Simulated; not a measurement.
Electronic density of states of amorphous zirconia (Zr$_{30}$O$_{60}$), density 5.43 g/cm³, on a 2×2×2 Γ-centred mesh with a Gaussian width of 0.1 eV; energies count from the Fermi level, whose place inside the gap is arbitrary. Cell and mesh are small, so fine structure isn't converged. Computed with PBE, scalar-relativistic without spin-orbit coupling (plane waves to 420 eV, PAW). Sampling: a 2×2×2 Γ-centred mesh; Fermi-Dirac width 0.02 eV; no spin polarisation. At PBE the levels at the filled edge of the gap are localised (band-tail or defect states).

Preparation: random packing, a CHGNet melt and quench, and a DFT relaxation. O atoms were pushed apart under 1.9 Å during the dynamics, to hinder bonds among them. The hot cell started wider than the set density and was brought back towards it in steps. It is the lowest in DFT energy of 4 quenches. It is a model cell: composition and starting density were chosen by hand, and all elements were melted together. No dispersion term was used. A short ab initio anneal came between quench and relaxation. Its density started from a set value of 5.26 and ended at 5.43 g/cm³. The quench (nominally 240 K/ps over its main leg) was far faster than any real one, so the model tends to hold more defects than a real film. A cell of this size samples the disorder only roughly. Volume and shape were free in the relaxation.

(E - EF (eV), states/(eV atom)): (-12.00, 0.00); (-11.90, 0.00); (-11.80, 0.00); (-11.70, 0.00); (-11.60, 0.00); (-11.50, 0.00); (-11.40, 0.00); (-11.30, 0.00); (-11.20, 0.00); (-11.10, 0.00); (-11.00, 0.00); (-10.90, 0.00); (-10.80, 0.00); (-10.70, 0.00); (-10.60, 0.00); (-10.50, 0.00); (-10.40, 0.00); (-10.30, 0.00); (-10.20, 0.00); (-10.10, 0.00); (-10.00, 0.00); (-9.90, 0.00); (-9.80, 0.00); (-9.70, 0.00); (-9.60, 0.00); (-9.50, 0.00); (-9.40, 0.00); (-9.30, 0.00); (-9.20, 0.00); (-9.10, 0.00); (-9.00, 0.00); (-8.90, 0.00); (-8.80, 0.00); (-8.70, 0.00); (-8.60, 0.00); (-8.50, 0.00); (-8.40, 0.00); (-8.30, 0.00); (-8.20, 0.00); (-8.10, 0.00); (-8.00, 0.00); (-7.90, 0.00); (-7.80, 0.00); (-7.70, 0.00); (-7.60, 0.00); (-7.50, 0.00); (-7.40, 0.00); (-7.30, 0.00); (-7.20, 0.00); (-7.10, 0.00); (-7.00, 0.00); (-6.90, 0.00); (-6.80, 0.04); (-6.70, 0.14); (-6.60, 0.25); (-6.50, 0.40); (-6.40, 0.50); (-6.30, 0.54); (-6.20, 0.62); (-6.10, 0.64); (-6.00, 0.68); (-5.90, 0.80); (-5.80, 0.86); (-5.70, 0.82); (-5.60, 0.87); (-5.50, 0.95); (-5.40, 0.91); (-5.30, 0.85); (-5.20, 0.84); (-5.10, 0.84); (-5.00, 0.84); (-4.90, 0.83); (-4.80, 0.78); (-4.70, 0.80); (-4.60, 0.86); (-4.50, 0.89); (-4.40, 0.88); (-4.30, 0.89); (-4.20, 0.89); (-4.10, 0.87); (-4.00, 0.87); (-3.90, 0.86); (-3.80, 0.86); (-3.70, 0.88); (-3.60, 0.90); (-3.50, 0.94); (-3.40, 0.95); (-3.30, 0.94); (-3.20, 0.99); (-3.10, 0.99); (-3.00, 0.94); (-2.90, 0.93); (-2.80, 0.97); (-2.70, 0.98); (-2.60, 0.99); (-2.50, 0.96); (-2.40, 0.93); (-2.30, 0.90); (-2.20, 0.85); (-2.10, 0.74); (-2.00, 0.64); (-1.90, 0.47); (-1.80, 0.28); (-1.70, 0.14); (-1.60, 0.03); (-1.50, 0.00); (-1.40, 0.00); (-1.30, 0.00); (-1.20, 0.00); (-1.10, 0.00); (-1.00, 0.00); (-0.90, 0.00); (-0.80, 0.00); (-0.70, 0.00); (-0.60, 0.00); (-0.50, 0.00); (-0.40, 0.00); (-0.30, 0.00); (-0.20, 0.00); (-0.10, 0.00); (0.00, 0.00); (0.10, 0.00); (0.20, 0.00); (0.30, 0.00); (0.40, 0.00); (0.50, 0.00); (0.60, 0.00); (0.70, 0.00); (0.80, 0.00); (0.90, 0.00); (1.00, 0.00); (1.10, 0.00); (1.20, 0.00); (1.30, 0.00); (1.40, 0.00); (1.50, 0.00); (1.60, 0.02); (1.70, 0.09); (1.80, 0.14); (1.90, 0.20); (2.00, 0.28); (2.10, 0.36); (2.20, 0.50); (2.30, 0.62); (2.40, 0.64); (2.50, 0.68); (2.60, 0.72); (2.70, 0.73); (2.80, 0.75); (2.90, 0.75); (3.00, 0.77); (3.10, 0.82); (3.20, 0.82); (3.30, 0.79); (3.40, 0.80)

The level gap on this mesh is 3.42 eV; the broadening fills part of it in the curve.
